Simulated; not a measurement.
Al on a cation site across 6 hosts. All values below come from PBE, PAW (plane waves to 420 eV). Charged cells are image-corrected; levels hold to tenths of an eV, spin–orbit coupling is left out, only levels at least 0.1 eV inside the gap count (those within 0.2 eV of an edge may still be shallow), and each defect is the lowest state found from one start.

```csv
host,site at the start,"sites, k-points",gap (eV),localised charge states,levels above the VBM (eV)
metastable 2H silicon carbide,the Si site,"96, 2×2×2 shifted",2.31,−1,none; −1 throughout
zinc-blende BN,the B site,"64, 2×2×2 shifted",4.46,0,none; 0 throughout
metastable alpha Ga2O3,the Ga site,"120, 2×2×2 Γ-centred",2.40,0,none; 0 throughout
4H silicon carbide,the Si(k) site,"96, 2×2×2 shifted",2.23,−1,none; −1 throughout
metastable zinc-blende GaN,the Ga site,"64, 2×2×2 shifted",1.54,0,none; 0 throughout
wurtzite GaN,the Ga site,"96, 2×2×2 shifted",1.71,0,none; 0 throughout
```

No host shows a level at least 0.1 eV inside the gap. That doesn't make Al inactive in silicon carbide: with one valence electron fewer than Si it is an acceptor, whose level near the valence band isn't resolved here. On B and Ga sites Al has the same valence as the atom it replaces and doesn't dope.
